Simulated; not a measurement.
The reference is BN in the wurtzite structure (space group P6_3mc, No. 186).

```
CELL_PARAMETERS angstrom
      2.55452     0.00000     0.00000
     -1.27726     2.21228     0.00000
      0.00000     0.00000     4.22456
ATOMIC_POSITIONS crystal
  B  0.33333 0.66667 0.00019
  B  0.66667 0.33333 0.50019
  N  0.33333 0.66667 0.37481
  N  0.66667 0.33333 0.87481
```

Cartesian axes are those of the cell as printed.

Method: PBE (PAW, spin-orbit coupling left out).

For the base:

The smallest direct gap is 8.23 eV and the valence-band top at Γ comes out as 0.00, 0.00, -0.26 eV.

It is then changed as follows: uniaxial strain ε_xx = +1.20 %, all other strain components held at zero; the atoms relax in the strained cell.

Problem. What happens to the stress, smallest direct gap, valence-band top at Γ and energy relative to the base?

Solution. The stress (xx, yy, zz, yz, xz, xy; compression positive) is (-10.64, -1.49, -0.68, 0.00, 0.00, 0.00) GPa; the smallest direct gap decreases by 0.118 eV (8.23 eV → 8.12 eV); the valence-band top at Γ (three highest levels, from the VBM) goes from 0.00, 0.00, -0.26 eV to 0.00, -0.08, -0.27 eV; the energy rises by 2.4 meV/atom.

Stability against distortions was not tested.
